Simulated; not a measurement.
Seebeck coefficient (μV/K, mean over directions) of p-type CsNbN2 (Fd-3m) against carrier density, PBEsol, rigid bands run with an electronic-structure code. Computed gap 1.69 eV; densities at which minority carriers matter at this gap, or further valleys turn the trend, are left out. Conductivity mass 0.53 mₑ (harmonic mean over directions), N_v = 2.1e20 cm⁻³ at 300 K.

```json
[
 {"hole density": "1e16 cm⁻³", "300 K": "1040", "500 K": "1083"},
 {"hole density": "1e17 cm⁻³", "300 K": "841", "500 K": "[?]"},
 {"hole density": "1e18 cm⁻³", "300 K": "643", "500 K": "686"},
 {"hole density": "3e18 cm⁻³", "300 K": "548", "500 K": "591"},
 {"hole density": "1e19 cm⁻³", "300 K": "444", "500 K": "487"},
 {"hole density": "3e19 cm⁻³", "300 K": "[?]", "500 K": "393"},
 {"hole density": "1e20 cm⁻³", "300 K": "247", "500 K": "289"},
 {"hole density": "3e20 cm⁻³", "300 K": "154", "500 K": "[?]"},
 {"hole density": "1e21 cm⁻³", "300 K": "64", "500 K": "97"}
]
```

Task: Fill in the missing entries.

Result: 
- 1e17 cm⁻³, 500 K: 884
- 3e19 cm⁻³, 300 K: 350
- 3e20 cm⁻³, 500 K: 195

Rigid bands with a gap fixed in temperature, one relaxation time for all states, no polarons or phonon drag, and whether or not such doping can be reached. Spin-orbit coupling is left out; where it splits the top of the valence band, N_v and the p-type Seebeck coefficient come out somewhat high without it.

Computed structure with no diffraction record at hand here (it may be known, metastable or hypothetical): CsNbN2 (Fd-3m).
